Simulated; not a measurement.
Base system: a 24-atom supercell of BN in the h-BN type structure (space group P6_3/mmc, No. 194; a = 2.500 Å, c = 6.412 Å; layered, stacked along the Cartesian z axis) at its relaxed geometry.

The values are results of PBEsol-D3(BJ) (PAW; 420 eV plane waves; no spin-orbit coupling), not measurements.

For the base:

The gap of the supercell comes out as 4.08 eV and the pressure is 0.0 GPa.

It is then changed as follows: a neutral Al on a B site, atoms relaxed at fixed cell, starting from a slightly rattled geometry.

Task: Estimate the effect on the gap of the supercell, largest displacement of a host atom from its site in the perfect cell, pressure, total moment of the cell and shift of the substituted atom off its lattice site.

Result: The gap of the supercell drops by 1.02 eV, from 4.08 eV to 3.06 eV; the largest displacement of a host atom from its site in the perfect cell is 0.50 Å; the pressure goes from zero to 7.6 GPa; the total moment of the cell is 0.0 μB; the shift of the substituted atom off its lattice site amounts to 0.85 Å.

The cell is small, so the values are those of an ordered compound at a high defect concentration; dilute-limit values will differ. Seeded moments were not kept for Al on a B site. The defect cell is spin-polarised and ends with 0.0 μB.
